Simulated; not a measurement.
Amorphous Al32O48, 80 atoms at 2.89 g/cm³, one PBE-relaxed geometry, zone centre. Methods: PBE, scalar-relativistic without spin-orbit coupling; r2SCAN, scalar-relativistic without spin-orbit coupling. Plane waves to 420 eV (r2SCAN 500 eV). At PBE the levels at the filled edge of the gap are localised (band-tail or defect states), and the nearest spread-out levels lie 4.1 eV apart at the zone centre. All rungs ran without spin polarisation.

The cell was made by melting and quenching with the CHGNet potential and then relaxed with DFT. O atoms were pushed apart under 1.9 Å during the dynamics, to hinder bonds among them. The hot cell started wider than the set density and was brought back towards it in steps. It is the lowest in DFT energy of 2 quenches. It is a model cell: composition and starting density were chosen by hand, and all elements were melted together. No dispersion term was used. A short ab initio anneal came between quench and relaxation. Its density started from a set value of 2.90 and ended at 2.89 g/cm³. The simulated quench (nominally 280 K/ps over its main leg) is rapid and tends to freeze in more defects than a deposited or slowly cooled glass has. A cell of this size samples the disorder only roughly. The volume was free in the relaxation, at fixed shape. Stress components on the final sampling reach 1.2 GPa.

The relaxation ran on the zone centre alone. At PBE the level gap is 3.15 eV on a 2×2×2 Γ-centred mesh, and the spacing at the zone centre alone 3.16 eV.

Task: What zone-centre spacing does r2SCAN give, roughly?

Result: 3.75 eV (+0.59 eV against PBE).

The highest filled and the lowest empty state spread over these numbers of atoms (participation numbers): PBE: 2.1 and 69.6; r2SCAN: 2.1 and 68.6.
